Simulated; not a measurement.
Given:

```xyz
2
Lattice="2.9239 0.0000 0.0000 -1.4620 2.5322 0.0000 0.0000 0.0000 2.8709" Properties=species:S:1:pos:R:3 pbc="T T T"
Ta     0.0000     0.0000     1.4354
N      1.4620     0.8441     0.0000
```

The numbers are results of PBEsol, DFPT electron-phonon coupling, linearised Boltzmann equation (plane waves, PAW, scalar-relativistic), not measurements. How the cell was made: relaxed with this functional, without spin-orbit coupling.

What phonon-limited resistivity does this give at 300 K?

23 (x), 23 (y), 32 (z) μΩ·cm.

A metal at this level (no band gap). Only scattering by harmonic phonons is included (no impurities, grain boundaries, electron-electron scattering or thermal expansion). Spin-orbit coupling is left out, which matters with elements this heavy. Few carriers conduct, so the values hang on small band overlaps. The run warned that the eigensolver left some states short of its tolerance. Halving the electron mesh (32x32x28) moves the resistivity by up to 12 % at 300 K. Smearing 0.20 eV; phonons on a 5x5x5 q mesh, which this run doesn't test.

TaN (P-6m2) is not the form stable at room temperature and pressure; it is a metastable, high-pressure, high- or low-temperature or hypothetical form.
